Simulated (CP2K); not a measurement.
Worked example: self-consistent single point of MoSi2 (P1, 3 atoms in the cell) in CP2K

Level of theory: PBE, GPW, DZVP-MOLOPT-SR-GTH basis, GTH-PBE potentials (GTH_POTENTIALS) (CP2K).

Input:

```
&GLOBAL
  PROJECT calc
  RUN_TYPE ENERGY_FORCE
  PRINT_LEVEL MEDIUM
&END GLOBAL
&FORCE_EVAL
  METHOD Quickstep
  STRESS_TENSOR ANALYTICAL
  &DFT
    BASIS_SET_FILE_NAME BASIS_MOLOPT
    POTENTIAL_FILE_NAME GTH_POTENTIALS
    &QS
      METHOD GPW
      EPS_DEFAULT 1E-11
    &END QS
    &MGRID
      CUTOFF 500
      REL_CUTOFF 50
      NGRIDS 5
    &END MGRID
    &SCF
      SCF_GUESS ATOMIC
      EPS_SCF 1E-7
      MAX_SCF 100
      ADDED_MOS 5
      &DIAGONALIZATION
        ALGORITHM STANDARD
      &END DIAGONALIZATION
      &MIXING
        METHOD BROYDEN_MIXING
        ALPHA 0.3
        NBUFFER 10
      &END MIXING
      &SMEAR ON
        METHOD FERMI_DIRAC
        ELECTRONIC_TEMPERATURE [K] 1160.45
      &END SMEAR
    &END SCF
    &KPOINTS
      SCHEME MONKHORST-PACK 5 5 7
    &END KPOINTS
    &XC
      &XC_FUNCTIONAL PBE
      &END XC_FUNCTIONAL
    &END XC
    &PRINT
      &MO
        EIGENVALUES T
        OCCUPATION_NUMBERS T
        NDIGITS 8
        FILENAME mo
        &EACH
          QS_SCF 0
        &END EACH
        ADD_LAST NUMERIC
      &END MO
      &MULLIKEN ON
      &END MULLIKEN
    &END PRINT
  &END DFT
  &SUBSYS
    &CELL
      A 4.53405700 0.00000000 0.00000000
      B 2.26145700 3.92982000 0.00000000
      C -3.39775700 -1.96491000 2.26981300
      PERIODIC XYZ
    &END CELL
    &COORD
      Si       4.47068663     2.63049575     0.01278813
      Si       2.24962547     1.31373490     0.06426295
      Mo       0.07520190    -0.01441065    -0.07705107
    &END COORD
    &KIND Si
      BASIS_SET DZVP-MOLOPT-SR-GTH-q4
      POTENTIAL GTH-PBE-q4
    &END KIND
    &KIND Mo
      BASIS_SET DZVP-MOLOPT-SR-GTH-q14
      POTENTIAL GTH-PBE-q14
    &END KIND
  &END SUBSYS
  &PRINT
    &FORCES ON
    &END FORCES
    &STRESS_TENSOR ON
    &END STRESS_TENSOR
  &END PRINT
&END FORCE_EVAL
```

Output (repeated stretches shortened):

```
 GLOBAL| Method name                                                        CP2K
 GLOBAL| Project name                                                       calc
 GLOBAL| Run type                                                   ENERGY_FORCE

 CELL| Volume [angstrom^3]:                                            40.443591
 CELL| Vector a [angstrom]:       4.534     0.000     0.000   |a| =     4.534057
 CELL| Vector b [angstrom]:       2.261     3.930     0.000   |b| =     4.534057
 CELL| Vector c [angstrom]:      -3.398    -1.965     2.270   |c| =     4.534057
 CELL| Angle (b,c), alpha [degree]:                                   138.537181
 CELL| Angle (a,c), beta  [degree]:                                   138.537181
 CELL| Angle (a,b), gamma [degree]:                                    60.081264
 CELL| Numerically orthorhombic:                                              NO
 CELL| Periodicity                                                           XYZ

 DFT| Spin restricted Kohn-Sham (RKS) calculation                            RKS
 DFT| Multiplicity                                                             1
 DFT| Number of spin states                                                    1
 DFT| Charge                                                                   0
 DFT| XC density smoothing                                                  NONE
 DFT| XC derivatives                                                          PW

 QS| Method:                                                                 GPW
 QS| Density plane wave grid type                        NON-SPHERICAL FULLSPACE
 QS| Number of grid levels:                                                    5
 QS| Density cutoff [a.u.]:                                                250.0
 QS| Multi grid cutoff [a.u.]: 1) grid level                               250.0
   [... lines left out ...]
 BRILLOUIN| Wavefunction type                                            COMPLEX
 BRILLOUIN| List of Kpoints [2 Pi/Bohr]                                       88
 BRILLOUIN| Number           Weight            X              Y              Z
 BRILLOUIN|     1           0.01143       -0.40000       -0.40000       -0.42857
 BRILLOUIN|     2           0.01143       -0.40000       -0.40000       -0.28571
 BRILLOUIN|     3           0.01143       -0.40000       -0.40000       -0.14286
   [... 85 lines left out ...]
 *******************************************************************************

 Extrapolation method: initial_guess

 Re-scaling the density matrix to get the right number of electrons
                  # Electrons              Trace(P)               Scaling factor
                           22                22.000                        1.000

 Number of electrons:                                                         22
 Number of occupied orbitals:                                                 11
 Number of molecular orbitals:                                                16

 Number of orbital functions:                                                 52
 Number of independent orbital functions:                                     52
 SCF WAVEFUNCTION OPTIMIZATION

  Step     Update method      Time    Convergence         Total energy    Change
     1 NoMix/Diag. 0.30E+00      -     1.14743598       -76.9040260983 -7.69E+01
     2 Broy./Diag. 0.30E+00      -     0.12711115       -77.9131324407 -1.01E+00
     3 Broy./Diag. 0.30E+00      -     0.02037887       -76.5492620626  1.36E+00
     4 Broy./Diag. 0.30E+00      -     0.02935921       -76.2396803003  3.10E-01
     5 Broy./Diag. 0.30E+00      -     0.00431706       -76.1421340261  9.75E-02
     6 Broy./Diag. 0.30E+00      -     0.00090332       -76.1541187998 -1.20E-02
     7 Broy./Diag. 0.30E+00      -     0.00046574       -76.1534792192  6.40E-04
   [... 2 lines left out ...]
    10 Broy./Diag. 0.30E+00      -     0.00000814       -76.1567029352 -3.64E-04
    11 Broy./Diag. 0.30E+00      -     0.00000418       -76.1566316377  7.13E-05
    12 Broy./Diag. 0.30E+00      -     0.00000113       -76.1566542214 -2.26E-05
    13 Broy./Diag. 0.30E+00      -     0.00000020       -76.1566421297  1.21E-05
    14 Broy./Diag. 0.30E+00      -     0.00000008       -76.1566421004  2.94E-08
  *** SCF run converged in    14 steps ***

  Electronic density on regular grids:        -22.0000000000        0.0000000000
  Core density on regular grids:               21.9999999998       -0.0000000002
  Total charge density on r-space grids:       -0.0000000002
  Total charge density g-space grids:          -0.0000000002

  Overlap energy of the core charge distribution:               0.00000000000065
  Self energy of the core charge distribution:               -149.09872715321256
  Core Hamiltonian energy:                                     33.59206776549976
  Hartree energy:                                              49.84835062344752
  Exchange-correlation energy:                                -10.49801171426877
  Electronic entropic energy:                                  -0.00032162183272
  Fermi energy:                                                 0.49574296898897

  Total energy:                                               -76.15664210038771
  Total energy (extrapolated to T->0):                        -76.15648128947136

                     Mulliken Population Analysis

 #  Atom  Element  Kind  Atomic population                           Net charge
       1     Si       1          3.992548                              0.007452
       2     Si       1          3.956047                              0.043953
       3     Mo       2         14.051405                             -0.051405
 # Total charge                             22.000000                 -0.000000

 ENERGY| Total FORCE_EVAL ( QS ) energy [hartree]            -76.156642026993012

 FORCES| Atomic forces [hartree/bohr]
 FORCES|   Atom     x               y               z               |f|
 FORCES|      1  1.76961683E-02 -4.33828731E-03 -7.92738503E-03   1.98700413E-02
 FORCES|      2  7.71276379E-03  1.74034236E-03 -1.31804638E-02   1.53701055E-02
 FORCES|      3 -2.54088718E-02  2.59768326E-03  2.11077484E-02   3.31345102E-02
 FORCES| Sum     6.02983283E-08 -2.61695518E-07 -1.00439582E-07
 FORCES| Total atomic force                                       2.86720320E-07

 STRESS| Analytical stress tensor [bar]
 STRESS|                        x                   y                   z
 STRESS|      x        4.79900790650E+04  -1.13114491344E+02  -4.35855045940E+03
 STRESS|      y       -1.13114491344E+02   2.32094690327E+04  -8.22666567129E+03
 STRESS|      z       -4.35855045940E+03  -8.22666567129E+03   3.66189871097E+04
 STRESS| 1/3 Trace                                             3.59395117358E+04
```

The run converged in 14 iterations.

The starting cell has typed, rounded lattice constants, without a prior relaxation at this level. Its atoms were displaced at random from the sites of space group no. 139. Spin polarisation is off. Values carry the incompleteness of an atom-centred basis. With a pressure of about 4 GPa the cell is away from its equilibrium volume at this level. Forces in this geometry exceed 1 eV/Å.

Cost on one core of a shared machine: roughly 2 min.
